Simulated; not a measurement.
Start of a relaxation of Ag-slab on WC-type WC(0001), W-ended-slab (a run towards one local minimum of the spacing) (facing atoms over hollows or bridges; layers strained to one cell):

```yaml
crystal:
  lattice:
    - [2.86725, 0.00000, 0.00000]
    - [-1.43363, 2.48311, 0.00000]
    - [0.00000, 0.00000, 35.81900]
  atoms:
    - { symbol: W, position: [0.33333, 0.66667, 0.25126] }
    - { symbol: C, position: [0.66667, 0.33333, 0.29091] }
    - { symbol: W, position: [0.33333, 0.66667, 0.33055] }
    - { symbol: C, position: [0.66667, 0.33333, 0.37019] }
    - { symbol: W, position: [0.33333, 0.66667, 0.40984] }
    - { symbol: C, position: [0.66667, 0.33333, 0.44948] }
    - { symbol: W, position: [0.33333, 0.66667, 0.48913] }
    - { symbol: Ag, position: [0.00000, 0.00000, 0.55194] }
    - { symbol: Ag, position: [0.66667, 0.33333, 0.61754] }
    - { symbol: Ag, position: [0.33333, 0.66667, 0.68315] }
    - { symbol: Ag, position: [0.00000, 0.00000, 0.74875] }
```

The numbers are results of PBE+D3(BJ) (plane waves to 420 eV, PAW), not measurements. Spin–orbit coupling is left out. Its k-point mesh 18×18×1, Fermi–Dirac width 0.05 eV. A dipole correction is on.

Held fixed: the whole cell; x and y of atoms 10, 11 are held; free forces relaxed under 0.012 eV/Å.

Problem. What does it relax into, and how much energy is released?

Solution. The energy falls by 0.118 eV, and the end has space group P3m1, which the start had and the run cannot lower; the largest move of an atom within the cell is 0.124 Å (Ag11).

```yaml
crystal:
  lattice:
    - [2.86725, 0.00000, 0.00000]
    - [-1.43363, 2.48311, 0.00000]
    - [0.00000, 0.00000, 35.81900]
  atoms:
    - { symbol: W, position: [0.33333, 0.66667, 0.25035] }
    - { symbol: C, position: [0.66667, 0.33333, 0.28856] }
    - { symbol: W, position: [0.33333, 0.66667, 0.32878] }
    - { symbol: C, position: [0.66667, 0.33333, 0.36856] }
    - { symbol: W, position: [0.33333, 0.66667, 0.40832] }
    - { symbol: C, position: [0.66667, 0.33333, 0.44848] }
    - { symbol: W, position: [0.33333, 0.66667, 0.48695] }
    - { symbol: Ag, position: [0.00000, 0.00000, 0.55458] }
    - { symbol: Ag, position: [0.66667, 0.33333, 0.62018] }
    - { symbol: Ag, position: [0.33333, 0.66667, 0.68579] }
    - { symbol: Ag, position: [0.00000, 0.00000, 0.75221] }
```
